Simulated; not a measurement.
We look at the energy to part H4C (P1) into free CH4 molecules, per molecule. Reaction: H4C (P1) → CH4 (gas).

H4C (P1), 20 atoms in the cell; this is a structure built by hand that this text hasn't matched to a measured one, k-point mesh 6×6×6 on the run's own vectors.
```xyz
20
Lattice="5.8287 -0.0043 0.0018 -0.0043 5.7984 -0.0067 0.0018 -0.0067 5.7614" Properties=species:S:1:pos:R:3 pbc="T T T"
C      5.8278    -0.0032     0.0193
H      5.1872     0.8709     5.6755
H      0.7060     5.7591     4.9382
H      0.5463     0.0612     0.9640
H      5.2115     4.8816     5.7653
C      5.8287     2.8848     2.8953
H      5.1946     3.7629     2.7371
H      0.7488     2.8345     2.0968
H      6.3286     2.9672     3.8652
H      5.2140     1.9787     2.8787
C      2.9195    -0.0019     2.8669
H      3.4557     5.7725     1.9080
H      3.6314    -0.0682     3.6964
H      2.3586     0.9356     2.9438
H      2.2236     4.9487     2.9069
C      2.9076     2.8993    -0.0211
H      2.2915     3.7947     0.1097
H      3.4692     2.9703     4.8027
H      3.6051     2.8127     0.8186
H      2.2681     2.0057     5.7085
```

An isolated CH4 molecule (singlet) in a box of 12 × 12 × 13 Å.

All numbers come from an electronic-structure code, plane waves with PAW, the program's default PAW set, cutoff 420 eV, 500 eV for r2SCAN. The structures are at rest with PBE+D3(BJ); other levels are single points on them. HSE06 runs on coarser k-point meshes, mended by the PBE difference between the two meshes. Neutral cells; Fermi-Dirac smearing of at most 0.05 eV in the solids, energies taken to zero width. The lattices are those relaxed with PBE+D3(BJ), so at other levels the solids can be strained, which adds to the spread. Larger cells are relaxed from a start prepared with the learned potential CHGNet, on a coarser mesh till forces fall under 0.03 eV/Å, which some starts already meet. A dispersion term (D3(BJ), or D4 for r2SCAN) was computed beside these levels and is taken off wherever the name lacks it. Nuclei at rest; no vibrational terms. The structures are the rest points that the relaxations reached, not proven lowest.

Give the value at the level HSE06.

0.01 eV, for H4C (P1) → CH4 (gas).

How does the value move with the functional?


```
Method      value (eV)  less HSE06
----------  ----------  ----------
PBE               0.01        0.00
PBE+D3(BJ)        0.15        0.14
r2SCAN            0.06        0.05
```

The levels span 0.14 eV, from PBE (0.01) to PBE+D3(BJ) (0.15).
